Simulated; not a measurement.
The Bader charge of Mg in a series of structures.

Cell A: a layer of C (graphite, P6₃/mmc), 50 atoms, hexagonal cell of 12.32 Å (131.6 Å²), symmetry Cm within 0.02 Å, 3.0 Å thick under 15 Å of vacuum, in-plane vectors held at the crystal's; planes from bottom to top: C44N4 | Mg | O, its two faces unlike (dipole correction applied); 2 C missing from the crystal's sites; added, foreign or displaced atoms, above the top plane and within the planes: MgN4O bound through N to 2 C at 1.35–1.36 Å; spin state with PBE: net moment 1.1 μB a cell, k-point mesh 2×2×1.
```xyz
50
Lattice="12.3248 0.0000 0.0000 -6.1624 10.6736 0.0000 0.0000 0.0000 17.8188" Properties=species:S:1:pos:R:3 pbc="T T T"
C     -0.0060     1.4433     7.9727
C      1.2379     0.7620     7.9719
C     -1.2596     3.5530     7.9365
C     -0.0190     2.8721     7.9823
C     -2.4899     5.6993     7.8569
C     -1.2722     4.9804     7.9117
C     -3.7009     7.8484     7.8564
C     -2.4899     7.1237     7.8577
C     -4.9193    10.0040     7.9290
C     -3.7007     9.2825     7.9000
C      2.4616     1.5134     8.0034
C      3.6853     0.7618     7.9732
C      1.1871     3.6489     8.0581
C      2.4616     2.9552     8.0631
C     -0.0492     5.6734     8.0027
N      1.1203     5.0100     8.1154
C     -1.2722     7.8426     7.9128
C     -0.0492     7.1494     8.0030
C     -2.4820    10.0038     7.9310
C     -1.2594     9.2699     7.9391
C      4.9291     1.4432     7.9740
C      6.1564     0.7060     7.9736
C      3.7360     3.6489     8.0569
C      4.9419     2.8720     7.9819
N      3.8026     5.0101     8.1107
N      1.1204     7.8129     8.1149
C     -0.0187     9.9508     7.9833
C      1.1872     9.1740     8.0575
C      7.4003     1.3874     7.9708
C      8.6239     0.6360     8.0005
C      6.1825     3.5529     7.9356
C      7.4052     2.8190     7.9277
C      4.9721     5.6733     7.9974
C      6.1952     4.9802     7.9084
N      3.8027     7.8130     8.1102
C      4.9722     7.1496     7.9977
C      2.4616     9.8677     8.0607
C      3.7361     9.1742     8.0549
C      9.8477     1.3873     7.9694
C     11.0916     0.7060     7.9716
C      8.6239     3.5403     7.8971
C      9.8426     2.8189     7.9272
C      7.4130     5.6991     7.8549
C      8.6240     4.9745     7.8547
C      6.1954     7.8426     7.9096
C      7.4131     7.1236     7.8561
C      4.9422     9.9508     7.9805
C      6.1829     9.2699     7.9357
Mg     2.4634     6.4117     8.9215
O      2.4737     6.4111    10.8493
```

Cell B: a layer of C (graphite, P6₃/mmc), 51 atoms, hexagonal cell of 12.32 Å (131.6 Å²), symmetry P1 within 0.02 Å, 3.7 Å thick under 15 Å of vacuum, in-plane vectors held at the crystal's; planes from bottom to top: C44N4 | Mg | O | H, its two faces unlike (dipole correction applied); added, foreign or displaced atoms, above the top plane and within the planes: MgHN4O bound through N to 2 C at 1.35–1.36 Å; spin state with PBE: no moments, k-point mesh 2×2×1.
```xyz
51
Lattice="12.3248 0.0000 0.0000 -6.1624 10.6736 0.0000 0.0000 0.0000 18.3817" Properties=species:S:1:pos:R:3 pbc="T T T"
C      0.0106     1.4369     7.9491
C      1.2543     0.7558     7.9464
C     -1.2427     3.5464     7.9146
C     -0.0020     2.8660     7.9597
C     -2.4726     5.6923     7.8335
C     -1.2546     4.9735     7.8897
C     -3.6841     7.8415     7.8293
C     -2.4726     7.1171     7.8334
C     -4.9029     9.9976     7.9020
C     -3.6842     9.2762     7.8729
C      2.4782     1.5077     7.9762
C      3.7021     0.7557     7.9461
C      1.2039     3.6436     8.0339
C      2.4782     2.9493     8.0347
C     -0.0302     5.6657     7.9815
N      1.1383     5.0040     8.0911
C     -1.2545     7.8359     7.8906
C     -0.0303     7.1433     7.9831
C     -2.4654     9.9975     7.9049
C     -1.2427     9.2631     7.9153
C      4.9459     1.4368     7.9471
C      6.1731     0.6990     7.9490
C      3.7524     3.6438     8.0231
C      4.9584     2.8658     7.9520
N      3.8175     5.0044     8.0702
N      1.1385     7.8049     8.0979
C     -0.0018     9.9435     7.9606
C      1.2039     9.1658     8.0376
C      7.4169     1.3803     7.9469
C      8.6406     0.6285     7.9781
C      6.1990     3.5463     7.9058
C      7.4219     2.8120     7.9018
C      4.9861     5.6657     7.9607
C      6.2109     4.9733     7.8764
N      3.8176     7.8045     8.0791
C      4.9864     7.1432     7.9629
C      2.4782     9.8602     8.0388
C      3.7526     9.1658     8.0280
C      9.8644     1.3804     7.9471
C     11.1081     0.6991     7.9479
C      8.6406     3.5333     7.8731
C      9.8593     2.8121     7.9051
C      7.4292     5.6923     7.8263
C      8.6406     4.9680     7.8295
C      6.2110     7.8361     7.8776
C      7.4292     7.1171     7.8263
C      4.9583     9.9436     7.9537
C      6.1991     9.2632     7.9072
Mg     2.4837     6.3996     8.9427
O      2.4930     6.2361    10.7839
H      2.5352     6.8514    11.5220
```

Cell C: a layer of C (graphite, P6₃/mmc), 52 atoms, hexagonal cell of 12.32 Å (131.6 Å²), symmetry P1 within 0.02 Å, 4.2 Å thick under 15 Å of vacuum, in-plane vectors held at the crystal's; planes from bottom to top: C44N4 | Mg | O2 | H, its two faces unlike (dipole correction applied); 2 C missing from the crystal's sites; added, foreign or displaced atoms, above the top plane and within the planes: MgHN4O2 bound through N to 2 C at 1.35–1.36 Å; spin state with PBE: net moment 0.2 μB a cell, k-point mesh 2×2×1.
```
CELL_PARAMETERS angstrom
     12.32481     0.00000     0.00000
     -6.16240    10.67360     0.00000
      0.00000     0.00000    19.03125
ATOMIC_POSITIONS crystal
  C  0.06661 0.13708 0.41744
  C  0.13561 0.07317 0.41730
  C  0.06373 0.33474 0.41586
  C  0.13254 0.27097 0.41820
  C  0.06442 0.53586 0.41159
  C  0.12956 0.46853 0.41478
  C  0.06689 0.73722 0.41121
  C  0.13110 0.66923 0.41163
  C  0.06895 0.93907 0.41490
  C  0.13400 0.87143 0.41348
  C  0.27006 0.14356 0.41894
  C  0.33414 0.07317 0.41733
  C  0.26680 0.34372 0.42235
  C  0.33764 0.27869 0.42211
  C  0.26111 0.53352 0.42000
  N  0.32502 0.47120 0.42596
  C  0.26357 0.73656 0.41489
  C  0.33011 0.67156 0.42009
  C  0.26670 0.93907 0.41524
  C  0.33153 0.87035 0.41599
  C  0.46704 0.13706 0.41733
  C  0.53208 0.06802 0.41748
  C  0.47351 0.34373 0.42129
  C  0.53499 0.27095 0.41747
  N  0.54272 0.47123 0.42359
  N  0.45634 0.73387 0.42612
  C  0.46412 0.93413 0.41830
  C  0.52564 0.86139 0.42244
  C  0.66499 0.13193 0.41728
  C  0.72905 0.06154 0.41888
  C  0.66756 0.33476 0.41501
  C  0.73241 0.26602 0.41484
  C  0.66882 0.53349 0.41775
  C  0.73547 0.46850 0.41343
  N  0.67401 0.73385 0.42351
  C  0.73788 0.67157 0.41779
  C  0.66149 0.92640 0.42208
  C  0.73233 0.86137 0.42124
  C  0.86350 0.13192 0.41723
  C  0.93253 0.06804 0.41727
  C  0.86510 0.33366 0.41338
  C  0.93018 0.26603 0.41512
  C  0.86799 0.53585 0.41087
  C  0.93221 0.46788 0.41114
  C  0.86955 0.73660 0.41352
  C  0.93470 0.66924 0.41091
  C  0.86659 0.93415 0.41745
  C  0.93537 0.87033 0.41504
  Mg 0.50084 0.60262 0.46499
  O  0.50831 0.61220 0.56790
  O  0.59915 0.57250 0.58142
  H  0.62423 0.60315 0.62927
```

Plane-wave PAW calculations with the program, its PAW set soft_1, cutoff 420 eV. The structures are at rest with PBE+D3(BJ), within the held lattices; other levels are single points on them. Neutral cells; Fermi-Dirac smearing of at most 0.05 eV in the solids, energies taken to zero width. The lattices are those relaxed with PBE+D3(BJ), so at other levels the solids can be strained. Larger cells are relaxed from a start prepared with the learned potential CHGNet till forces fall under 0.03 eV/Å, which some starts already meet. No structure search was made; lower ones may exist. No search over spin orders was made beyond those shown. Values are for these cell sizes. A dispersion term ran beside these levels; it doesn't touch the electrons. Electrons of density maxima off the nuclei are shared among the atoms. Mean over the atoms, with the range where they differ; positive means electrons lost.

Problem. What does PBE give for the Bader charge of Mg of each cell (e)?

Solution. 
| system | PBE |
|---|---|
| A | 1.70 |
| B | 1.71 |
| C | 1.71 |

With PBE the value differs by no more than 0.01 e between the cells.
